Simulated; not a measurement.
**The (115) surface of silicon, 2 pairs of surface atoms bonded, CH3 on every dangling bond (bottom of the slab: built like the top, H on every dangling bond, free)**

These are PBE (plane waves to 420 eV, PAW) values and carry that method's errors.

Model: 78-atom slab, 16.1 Å thick at the start with caps and adatoms, 4x3x1 mesh, Fermi-Dirac 0.025 eV, dipole correction, 8 atoms held, the rest relaxed; no symmetry held; no spin, no spin-orbit, no U. It is one candidate, not shown to be the stable structure of the face.

The gap of the slab on its k-mesh is 1.19 eV. The highest filled level below the top vacuum level is 4.06 eV and the energy released by relaxation is 3.23 eV. The cost is very roughly 40 core-minutes.
